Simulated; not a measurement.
YN (Fm-3m): electron mass 0.227 mₑ, hole mass 0.589 mₑ, dielectric constants ε∞ = 9.57 and ε₀ = 77.0, effective LO phonon energy 68 meV (band masses from r2SCAN with spin-orbit coupling, rigid bands, cell and atoms relaxed with r2SCAN; dielectric constants and zone-centre modes from the program with r2SCAN on its own relaxed cell).

Q: Estimate a shallow donor's binding energy, its radius and the Mott density in the hydrogenic model.

A: E_d = 13.606 eV × m/ε₀² = 0.521 meV and a = 0.0529 nm × ε₀/m = 18.0 nm; n^(1/3) a = 0.26 gives 3.0e15 cm⁻³. The orbit spans many cells, so the model is sensible.

Q: Bracket the exciton binding energy.

A: The reduced mass is 0.164 mₑ, which gives 0.376 meV with ε₀ and 24.3 meV with ε∞. Both lie under the phonon energy, so the ions follow and the static value is the better guide.

Isotropic masses (harmonic means over directions) and a parabolic band; the masses carry the functional's gap error.
